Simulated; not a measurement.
Data:

Host crystal: corundum, with a band gap (PBE, scalar-relativistic without spin-orbit coupling).

End structure of Br on the 1x1 (0001) surface of corundum (cut with top plane Al), one in a 1x1 cell, started at the site 'hollow Al-O-O-O over O at depth 2.3 Å':

```xyz
21
Lattice="4.8088 0.0000 0.0000 -2.4044 4.1645 0.0000 0.0000 0.0000 27.5000" Properties=species:S:1:pos:R:3 pbc="T T T"
Al     2.4044     1.3882    10.3794
O      1.5165     2.8397    10.4714
O     -0.8131     4.0580    10.4714
O     -0.7034     1.4313    10.4714
Al     0.0000     0.0000    11.3378
Al     0.0000     2.7763    11.6260
O      0.7586     1.2920    12.6382
O     -1.6648     2.8615    12.6382
O      3.3105     0.0110    12.6382
Al     2.4046     1.3881    13.5363
Al     0.0000     0.0000    13.9908
O      3.8889     1.3944    14.8411
O      1.6537     2.6723    14.8421
O      1.6653     0.0977    14.8411
Al    -0.0039     2.7757    15.8680
Al     2.3993     1.3861    16.1540
O      0.7569     4.1198    16.9884
O      0.7785     1.4443    16.9885
O     -1.5500     2.7628    16.9867
Al    -0.0045    -0.0008    17.6374
Br    -2.4044     4.1519    19.9743
```

Model: 21-atom slab, 6.7 Å thick at the start under the adsorbate (thin: gaps and levels are the slab's own), 6x6x1 mesh, Fermi-Dirac 0.01 eV, dipole correction, 9 atoms held, the rest relaxed; no symmetry held; spin-polarised, ending with about 1.0 μB a cell; orders that need a larger cell were not tried, no spin-orbit, no U, no dispersion correction. The slab shows no gap over 0.04 eV on its mesh. At the end it is bonded to Al. In PBE it is, or lies within 0.03 eV of, the lowest of the starts that converged.

A negative adsorption energy means that the adsorbate is more stable on the surface than in its reference.

Task: What adsorption energy against ½ Br2(g) does PBE run with an electronic-structure code give?

Result: -0.30 kcal/mol

Task: Give the work function of the top face at the level PBE.

Result: 7.46 eV

Task: Give the change of the step from the bottom to the top vacuum level, against the clean slab at the level PBE.

Result: 1.16 eV
